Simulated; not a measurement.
A set of cells, compared by their band gap.

Cell A: SiO2 (quartz, P3₁21), 9 atoms in the cell, k-point mesh 12×12×6 on the run's own vectors.
O2Si has the trigonal space group P3₁21 (No. 152), Pearson symbol hP9. Lattice parameters: a = b = 5.0172 Å, c = 5.5065 Å, α = β = 90.00°, γ = 120.00°. Si on 3a has 4 O at 1.626–1.629 Å (tetrahedral). O on 6c sees 2 Si at 1.626–1.629 Å (bent). (Neighbours: up to the widest gap in distance over summed covalent radii, below 1.35, at either atom.)

Cell B: SiO2 (Pbcn), 12 atoms in the cell, k-point mesh 8×8×8 on the run's own vectors.
```xyz
12
Lattice="-4.1141 0.0000 0.0000 0.0000 0.0000 -4.5255 0.0000 -5.0809 0.0000" Properties=species:S:1:pos:R:3 pbc="T T T"
Si    -2.0570    -3.3122    -1.1314
Si    -2.0570    -1.7687    -3.3941
Si     0.0000    -4.3091    -3.3941
Si     0.0000    -0.7718    -1.1314
O     -3.0071    -1.9429    -1.9012
O     -1.1070    -3.1380    -2.6243
O     -3.1640    -0.5976    -4.1640
O     -0.9500    -4.4833    -0.3616
O     -0.9500    -0.5976    -2.6243
O     -3.1640    -4.4833    -1.9012
O     -1.1070    -1.9429    -0.3616
O     -3.0071    -3.1380    -4.1640
```

Plane-wave PAW calculations with the program, its PAW set soft_1, cutoff 500 eV. The structures are at rest with PBE; other levels are single points on them. Neutral cells; Fermi-Dirac smearing of at most 0.05 eV in the solids, energies taken to zero width. The lattices are those relaxed with PBE, so at other levels the solids can be strained. The structures are the rest points that the relaxations reached, not proven lowest. A dispersion term ran beside these levels; it doesn't touch the electrons. Gaps are highest filled to lowest empty Kohn-Sham level on the run's k-point mesh, states of defects and surfaces included; edges off the mesh make the true gap smaller, and under 0.08 eV counts as none; a gap is called direct where the least direct separation is within 0.02 eV of it.

### Question
Predict the band gap (eV) of each cell with r2SCAN.

### Answer
```
system           r2SCAN
------  ---------------
A       6.33 (indirect)
B         6.21 (direct)
```

With r2SCAN the value of A exceeds that of B by 0.12 eV.
